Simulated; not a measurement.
## NaF under a change: F interstitial (started 1.66 Å from the nearest host atom), symmetric start

Consider a 16-atom supercell of NaF in the rock salt structure (space group Fm-3m, No. 225; a = 4.7016 Å) at its relaxed geometry.

Perturbation: one neutral F atom is added midway between two neighbouring F atoms (not in the roomier tetrahedral hole), starting 1.66 Å from the nearest host atom, atoms relaxed at fixed cell.

Level of theory: plane-wave PAW DFT at the PBE level (unnamed code 420 eV), spin-orbit coupling left out. Settings: 5×5×5 k-points, 0.01 eV Fermi–Dirac smearing.

```tsv
quantity	base	changed	shift
pressure	0.0 GPa	5.0 GPa	+5.0 GPa
largest displacement of a host atom from its site in the perfect cell	–	0.39 Å	–
final site of the added atom	–	midway between 2 F at 2.06 Å, with 6 Na at 2.01–2.74 Å	–
```

The cell is small, so the values are those of an ordered compound at a high defect concentration; dilute-limit values will differ. The defect started on the symmetric site and kept its symmetry, so it may sit on a saddle. The defect cell is spin-polarised and ends with 1.0 μB.
